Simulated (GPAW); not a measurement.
Converging the plane-wave cutoff: Br (Cm, 4 atoms in the cell)

```yaml
crystal:
  lattice:
    - [2.23328, -3.32499, 0.00000]
    - [2.23328, 3.32499, 0.00000]
    - [0.00000, 0.00000, 8.69384]
  atoms:
    - { symbol: Br, position: [0.86100, 0.86100, 0.89475] }
    - { symbol: Br, position: [0.63900, 0.63900, 0.38900] }
    - { symbol: Br, position: [0.36100, 0.36100, 0.61100] }
    - { symbol: Br, position: [0.13900, 0.13900, 0.11100] }
```

Method: PBE, GPAW PAW datasets PBE (gpaw-data 1.0.1) (plane waves; GPAW 25.7.0).

Base settings: mode = pw; ecut = 550 eV; xc = PBE; kpts = 3 3 1; mesh shift (steps) = 0 0 0; occupations.name = fermi-dirac; occupations.width = 0.02 eV; nbands = -8; convergence.density = 1e-05 e/electron; convergence.energy = 1e-05 eV/electron.

The second cell is the first with its lattice scaled by 0.98.

The mesh stays at the base's, so the ladder's end is converged at best in this setting alone.

Only quantities that move along the ladder and can be compared are tabulated; the gap is left out on so coarse a mesh.

The count of work is k-points × plane waves × bands × iterations; it is no time. Core times come from one kind of shared machine, to one figure; runs under 30 s give none.

The starting cell has typed, rounded lattice constants, without a prior relaxation at this level. Its lattice was rescaled by up to half a per cent. One atom was moved a little off its site on purpose. In the base run, forces exceed 1 eV/Å. The mesh is very coarse (it stands for a supercell whose shortest vector is 9 Å): a converged loop gives no converged values here.

```tsv
ecut	free energy less the last step's (meV/atom)	energy of the compressed cell less the first (meV/atom)	pressure (GPa)	largest difference of a force vector from the last step's (eV/Å)	count of work / last	core time / last (rough)
190 eV	40.45	47.59	2.71	0.014	0.053	–
220 eV	30.88	48.09	2.51	0.014	0.066	–
250 eV	18.80	47.54	2.50	0.008	0.079	–
275 eV	11.11	47.64	2.57	0.003	0.092	–
300 eV	6.46	47.41	2.66	0.000	0.11	–
330 eV	4.19	47.42	2.74	0.001	0.13	–
385 eV	3.44	47.35	2.78	0.001	0.15	–
440 eV	2.96	47.40	2.76	0.001	0.19	–
495 eV	1.97	47.37	2.75	0.001	0.22	–
550 eV	1.17	47.36	2.76	0.000	0.26	–
605 eV	0.66	47.38	2.77	0.001	0.31	–
660 eV	0.43	47.39	2.78	0.001	0.35	–
740 eV	0.32	47.37	2.78	0.001	0.40	0.7
825 eV	0.18	47.40	2.78	0.001	0.50	0.6
960 eV	0.03	47.39	2.78	0.001	0.62	0.8
1100 eV	0.00	47.39	2.78	0.001	0.76	0.7
1320 eV	0.00	47.39	2.78	0.000	1.0	1
```

Coarsest ecut that holds the forces within 0.005 eV/Å of the last step, with all finer ones: 275 eV, at 0.092 of the last step's count of work; the step before is off by 0.008 eV/Å.

Coarsest ecut that holds the pressure within 0.05 GPa of the last step, with all finer ones: 330 eV, at 0.13 of the last step's count of work; the step before is off by 0.12 GPa.

Coarsest ecut that holds the free energy within 0.5 meV/atom of the last step, with all finer ones: 660 eV, at 0.35 of the last step's count of work; the step before is off by 0.66 meV/atom.

The energy difference between the two cells stays within 1 meV/atom of the last step's from 190 eV on, the total only from 605 eV on: much of the error is common to both cells and cancels.
